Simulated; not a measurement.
Take SiC (space group P6_3mc, No. 186; a = 3.0941 Å, c = 10.1292 Å) as the base. Axes: x lies along a and z along c of the hexagonal cell.

(Cell as relaxed with PBE.)

Levels (PAW, earlier PAW set): PBE (420 eV, spin-orbit coupling left out); r2SCAN (500 eV, no spin-orbit coupling).

Each level relaxes its own structure.

```tsv
base	PBE	r2SCAN
volume per atom	10.50 Å³	10.33 Å³
lattice parameter a	3.094 Å	3.078 Å
band gap	2.22 eV	2.60 eV
```

Now apply this change: tensor shear ε_xy = +0.91 % (engineering shear γ = 0.0182); the atoms relax in the strained cell.

```csv
quantity,PBE,r2SCAN
shift of the gap caused by the change,-0.14 eV,?
smallest direct gap,3.27 eV,?
band gap,2.08 eV,?
"stress (xx, yy, zz, yz, xz, xy; compression positive)","(-0.03, 0.09, -0.02, 0.00, 0.00, -3.47) GPa",?
```

Task: Given the PBE results, estimate those of r2SCAN.

Result: 
- shift of the gap caused by the change, r2SCAN: -0.15 eV
- smallest direct gap, r2SCAN: 3.70 eV
- band gap, r2SCAN: 2.45 eV
- stress (xx, yy, zz, yz, xz, xy; compression positive), r2SCAN: (-0.02, 0.11, -0.03, 0.00, 0.00, -3.79) GPa

PBE's smallest direct gap lies 0.43 eV below r2SCAN's; PBE's band gap lies 0.365 eV below r2SCAN's. Neither level is exact; r2SCAN is the comparison here, not a measurement.

Stability against distortions was not tested.
